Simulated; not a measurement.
```
CELL_PARAMETERS angstrom
     10.21694    -0.00430    -3.54032
      0.00340     5.40782     0.00275
     -0.93720    -0.00234     5.53692
ATOMIC_POSITIONS crystal
  Ti 0.12502 0.38345 0.75001
  Ti 0.62500 0.37242 0.74999
  Ti 0.38040 0.62460 0.25254
  Ti 0.86960 0.62458 0.24748
  Ti 0.37850 0.87277 0.75519
  Ti 0.87152 0.87281 0.74485
  Hf 0.12498 0.12465 0.24994
  Ti 0.62500 0.12444 0.24999
  O  0.01649 0.12884 0.82133
  O  0.52482 0.12086 0.84289
  O  0.48068 0.87173 0.16311
  O  0.96796 0.86949 0.14919
  O  0.48016 0.61816 0.66432
  O  0.97654 0.63103 0.66306
  O  0.02071 0.38800 0.34720
  O  0.52271 0.37199 0.33919
  O  0.27348 0.63096 0.83692
  O  0.76982 0.61822 0.83569
  O  0.22926 0.38806 0.15277
  O  0.72730 0.37199 0.16083
  O  0.23350 0.12889 0.67863
  O  0.72521 0.12086 0.65719
  O  0.28206 0.86954 0.35085
  O  0.76927 0.87164 0.33687
```

Computed with PBE (plane waves to 420 eV, PAW). No spin–orbit coupling; the runs are not spin-polarised; PBE gaps are too small against experiment. Its k-point mesh 2×4×4, Fermi–Dirac width 0.01 eV.

Give the composition and order of this alloy cell, and its volume, bond lengths and gap.

A 24-atom cell of (Hf,Ti)O2 started in the monoclinic (baddeleyite) structure, site fractions Hf 0.125, Ti 0.875, short-range order -0.14 among the nearest mixed sites of the first mixed sublattice (0 is random, a negative value favours unlike neighbours), space group P2 at the end, its cell sheared by up to 19° against the end member's.
```
Item                                                                                                                                                                                                                                 Value
--------------------------------------------------------  --------------------------------------------------------------------------------------------------------------------------------------------------------------------------------
volume per atom                                                                                                                                                                                                                   12.00 Å³
O–Ti bonds (within 1.22 times the sum of covalent radii)                                                                                                                                      1.971 Å on average, from 1.926 to 2.047 (42)
Hf–O bonds (within 1.22 times the sum of covalent radii)                                                                                                                                       2.068 Å on average, from 2.045 to 2.111 (6)
check of the structure type                               not passed: over a tenth of the atoms count other neighbours than the ideal type within 1.2 times their shortest bond (scaled by covalent radii), so no mixing enthalpy is given
PBE gap over the mesh and listed points off it                                                                                                                                                                                     2.24 eV
```
